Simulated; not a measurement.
**Response to strain in Na2Te**

Consider Na2Te in the anti-fluorite structure (space group Fm-3m, No. 225).

```
CELL_PARAMETERS angstrom
      0.00000     3.62302     3.62302
      3.62302     0.00000     3.62302
      3.62302     3.62302     0.00000
ATOMIC_POSITIONS crystal
  Na 0.25000 0.25000 0.25000
  Na 0.75000 0.75000 0.75000
  Te 0.00000 0.00000 0.00000
```

Cartesian axes are those of the cell as printed.

Strains are applied to the cell and any free atomic positions relax; under biaxial strain the out-of-plane vector relaxes too.

Method: PBEsol (PAW, no SOC).

| biaxial strain, plane normal [111], relaxed out of plane (%) | out-of-plane strain (%) |
|---|---|
| -2.5 | 1.75 |
| -2.08 | 1.45 |
| -1.67 | 1.16 |
| -1.25 | 0.87 |
| -0.83 | ? |
| -0.42 | 0.30 |
| 0 | 0.00 |

Task: Fit ε⊥ = −νε + γε² (strains in %) to the rows shown and predict the withheld row.

Result: Least squares on the printed values gives ν = 0.69 (the biaxial Poisson response) and γ = 0.002 (largest residual 0.01 %); this predicts 0.58 %, and the run gives 0.58 %, in agreement.

Whether these cells are dynamically stable was not tested.
